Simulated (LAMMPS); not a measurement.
System: a symmetric tilt boundary about [1-10] in Al (fcc), boundary plane (112) of one grain on (-1-12) of the other.

Method: classical force field (static), pair style eam/alloy, file Al_zhou.eam.alloy; code LAMMPS.

| Quantity | Value |
|---|---|
| boundary energy (lowest found) | 0.274 J/m² |
| excess volume | 0.28 Å |
| Σ | 3 |
| rotation about the axis | 70.53 ° |
| disorientation (full cubic symmetry) | 60.00 ° |
| largest excess energy of an atom | 0.11 eV |
| lattice constant at 0 K | 4.082 Å |
| cost | about 50 core-seconds (a rough figure) |

Potential: file Al_zhou.eam.alloy of the LAMMPS distribution; its header cites Zhou et al, Acta Mater, 49, 4005 (2001).
